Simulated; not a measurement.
Base system: Ti in the hcp (Mg type) structure (space group P6_3/mmc, No. 194; relaxed with 0.1 eV smearing).

```
Ti
1.0
    2.93978     0.00000     0.00000
   -1.46989     2.54593     0.00000
    0.00000     0.00000     4.65400
Ti
2
Direct
  0.33333   0.66667   0.75000
  0.66667   0.33333   0.25000
```

Cartesian axes are those of the cell as printed.

Method: Kohn–Sham DFT with the PBE functional, run with PAW and 420 eV plane waves, without spin-orbit coupling.

One change was made to it. Results:

The volume per atom increases by 0.75 Å³ to 18.17 Å³; the energy goes up by 15 meV/atom; the space group becomes Cmcm (No. 63) (base: P6_3/mmc (No. 194)); the pressure goes from zero to -4.3 GPa.

Question: Which of these changes matches the shifts?
A) uniaxial strain ε_xx = +4.31 %
B) uniaxial strain ε_zz = +4.51 %
C) uniaxial strain ε_yy = −1.14 %

Answer: A, uniaxial strain ε_xx = +4.31 %. For comparison, the energy relative to the base in the other runs: uniaxial strain ε_yy = −1.14 % gives +1.2 meV/atom; uniaxial strain ε_zz = +4.51 % gives +19 meV/atom.

Relaxations can't break the symmetry they start with, and stability was not tested. The cell may lie outside the range where this phase exists. Run without spin polarisation: Ti.
